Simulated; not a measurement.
CaNi5: pressure series

The reference is CaNi$_{5}$ (space group P6/mmm, No. 191; ferromagnetic; a cell from a computed database, its experimental status unchecked).

```
CaNi5
1.0
    4.84630     0.00000     0.00000
   -2.42315     4.19702     0.00000
    0.00000     0.00000     3.87724
Ca Ni
1 5
Direct
  0.00000   0.00000   0.00000
  0.50000   0.00000   0.50000
  0.50000   0.50000   0.50000
  0.00000   0.50000   0.50000
  0.33333   0.66667   0.00000
  0.66667   0.33333   0.00000
```

Cell and atoms are relaxed at each pressure.

All numbers come from PBEsol (PAW, no SOC).

Computed cases, in order: 0 GPa (base); pressure 0.3 GPa; pressure 0.7 GPa; pressure 1.5 GPa; pressure 3 GPa; pressure 5 GPa; pressure 7.5 GPa.

Q: Between which two neighbouring cases do the magnetic moments vanish or appear?

A: Between pressure 5 GPa (ferromagnetic) and pressure 7.5 GPa (non-magnetic). The whole series: 0 GPa (base): ferromagnetic; pressure 0.3 GPa: ferromagnetic; pressure 0.7 GPa: ferromagnetic; pressure 1.5 GPa: ferromagnetic; pressure 3 GPa: ferromagnetic; pressure 5 GPa: ferromagnetic; pressure 7.5 GPa: non-magnetic.

The magnetic state is the one reached from the starting moments; the real material's order can differ, and small cells can't hold many antiferromagnetic ones. Load acts through the strain it causes; cell and atoms are relaxed under it. No phonon test of stability was made. Competing high-pressure phases were not computed. Starting moments died away, wholly or in part, for pressure 7.5 GPa; another magnetic solution may exist.
